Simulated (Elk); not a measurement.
# Several settings converged on Pt (Fm-3m, 1 atom in the cell)

```
CELL_PARAMETERS angstrom
      0.00000     1.95412     1.95412
      1.95412     0.00000     1.95412
      1.95412     1.95412     0.00000
ATOMIC_POSITIONS crystal
  Pt 0.00000 0.00000 0.00000
```

Base method: Elk with PBEsol, all-electron FP-LAPW, Elk's shipped species files, LAPW+lo basis.

Base settings: xctype = 22; rgkmax = 8; stype = 3; swidth = 0.00367493 Ha; ngridk = 8 8 8; gmaxvr = 14 1/bohr; nxoapwlo = 1; rmtscf = 0.88.

**The k-point mesh at a smearing width of 0.05 eV**

In this ladder: swidth = 0.00183747 Ha.

Only quantities that move along the ladder and can be compared are tabulated.

```tsv
ngridk	free energy less the last step's (meV/atom)
5 5 5	298.27
6 6 6	-116.92
7 7 7	43.02
9 9 9	-30.99
11 11 11	-7.82
16 16 16	1.01
19 19 19	-1.53
23 23 23	0.21
28 28 28	0.00
```

Coarsest ngridk that holds the free energy within 0.5 meV/atom of the last step, with all finer ones: 23 23 23; the step before is off by 1.5 meV/atom.

**The width of Gaussian smearing**

In this ladder: stype = 0; ngridk = 13 13 13.

Narrow widths need finer meshes than wide ones, so the last steps can hold mesh noise.

Only quantities that move along the ladder and can be compared are tabulated; pressure and forces are left out, as mesh noise rules them at narrow widths.

```csv
swidth,total energy (no entropy term) less the last step's (meV/atom)
0.0367493 Ha,184.99
0.0183747 Ha,66.55
0.0110248 Ha,30.74
0.00734986 Ha,15.41
0.00367493 Ha,3.21
0.00183747 Ha,0.00
```

Widest swidth that holds the total energy (no entropy term) within 5 meV/atom: not settled: the last two steps still differ by 3.2 meV/atom, over half the tolerance, so the ladder does not show it.

On the base run: the starting cell has typed, rounded lattice constants, without a prior relaxation at this level. Its lattice was rescaled by up to half a per cent. Spin polarisation is off. Values depend on the basis (sphere radii, cutoffs, local orbitals), which need not be converged.

Left out of this page: 2 runs of the series outside the window shown, repeating another row's setting, or not comparable.
